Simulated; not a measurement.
Cubic perovskite RbZnF3 was calculated with Hartree–Fock (PAW).

Numerical settings: plane-wave cutoff 460 eV, 6×6×6 k mesh, Fermi–Dirac smearing 0.01 eV, scalar-relativistic PAW data made under PBE.

Cell (measured lattice):

```
CELL_PARAMETERS angstrom
      4.12200     0.00000     0.00000
      0.00000     4.12200     0.00000
      0.00000     0.00000     4.12200
ATOMIC_POSITIONS crystal
  Rb 0.00000 0.00000 0.00000
  Zn 0.50000 0.50000 0.50000
  F  0.50000 0.00000 0.50000
  F  0.00000 0.50000 0.50000
  F  0.50000 0.50000 0.00000
```

Question: Predict the band gap and smallest direct gap on the k points sampled.

Answer: 
- band gap = 17.19 eV (on the SCF k mesh)
- smallest direct gap on the k points sampled = 18.24 eV

Note: cell and atoms aren't relaxed at this level (pressure 2.6 GPa).

Spin–orbit coupling is not included.

Cost on a shared machine: about 4 core-minutes (a rough figure).
